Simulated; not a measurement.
System: MoPt2 (Immm, No. 71). Method: rVV10 (plane waves, PAW).

Run with plane-wave cutoff 520 eV, 24×24×24 k mesh, Fermi–Dirac smearing 0.05 eV, no spin polarisation, scalar-relativistic PAW data made under PBE.

Results at a series of volumes:

```csv
V (Å³/atom),E − E_lowest (meV/atom),P (GPa)
15.193,21.92,11.56
15.509,5.26,5.43
15.826,0.00,0.00
16.142,4.85,-4.81
16.459,18.65,-9.07
```

Estimate the bulk modulus and its pressure derivative from these points.

V0 = 15.826 Å³/atom, B0 = 255 GPa, B′ = 5.1 (fit to the energies at full precision).

Shape and atoms are relaxed at each volume.

Note: the relaxation could not lower the start's symmetry, so the cell can be a saddle point above a distorted one.

Spin–orbit coupling is not included.

The program is a quantum-chemistry and plane-wave code.
